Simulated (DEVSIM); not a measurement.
System: abrupt CdTe p-n junction, at 350 K.

| layer (left to right) | material | thickness (μm) | Nd (cm⁻³) | Na (cm⁻³) | τn (s) | τp (s) |
|---|---|---|---|---|---|---|
| 1 | CdTe | 1.20 | - | 4e15 | 2.3e-9 | 2.3e-9 |
| 2 | CdTe | 13.0 | 2.6e14 | - | 2.3e-9 | 2.3e-9 |

Left contact: ohmic. Right contact: ohmic. Voltage is applied to the left contact. Recombination: SRH at mid-gap, Auger. Mobility is constant in doping. Where it depends on doping, it is μmin + (μ − μmin)/(1 + (N/Nref)^α).

This is a model device: material constants are rounded textbook-type values typed into the input, and sizes, dopings and lifetimes were drawn at random. Values at 300 K; Nc and Nv go as T^1.5, mobilities as T to minus their exponent, the gap by Varshni's rule with the affinity fixed. The table also holds parameters that only a changed run uses.

```tsv
parameter	CdTe
gap (eV)	1.5
affinity (eV)	4.28
permittivity	10.2
Nc (cm⁻³)	8e17
Nv (cm⁻³)	1.8e19
μn (cm²/Vs)	1000
μp (cm²/Vs)	80
μn,min	100
μp,min	10
Nref,n	1e17
Nref,p	1e17
αn	0.6
αp	0.6
T exponent of μn	1.7
T exponent of μp	1.5
Cn (cm⁶/s)	1e-30
Cp (cm⁶/s)	1e-30
Varshni α (eV/K)	0.00031
Varshni β (K)	108
```

Model (solved in DEVSIM): 1D drift-diffusion, Boltzmann statistics, complete ionisation; no tunnelling, impact ionisation, image-force lowering or self-heating.

Base results: potential step across the device at zero bias (V) 0.976; largest field in the device at zero bias (V/cm) 9000; dark forward voltage at 1 A/cm² (V) 0.918.

### Question
What follows from this one change: thickness of layer 1 1.2 → 0.42 μm?

### Answer
potential step across the device at zero bias little changed (0.976 V); largest field in the device at zero bias little changed (9000 V/cm); dark forward voltage at 1 A/cm² 0.918 → 0.899 V.

### Question
What follows from this one change: doping Nd of layer 2 2.6e+14 → 2.6e+15 cm^-3?

### Answer
potential step across the device at zero bias 0.976 → 1.045 V; largest field in the device at zero bias 9000 → 23000 V/cm; dark forward voltage at 1 A/cm² 0.918 → 0.902 V.

### Question
What follows from this one change: minority lifetime in layer 2 2.3e-09 → 6.9e-10 s?

### Answer
potential step across the device at zero bias little changed (0.976 V); largest field in the device at zero bias little changed (9000 V/cm); dark forward voltage at 1 A/cm² 0.918 → 0.908 V.
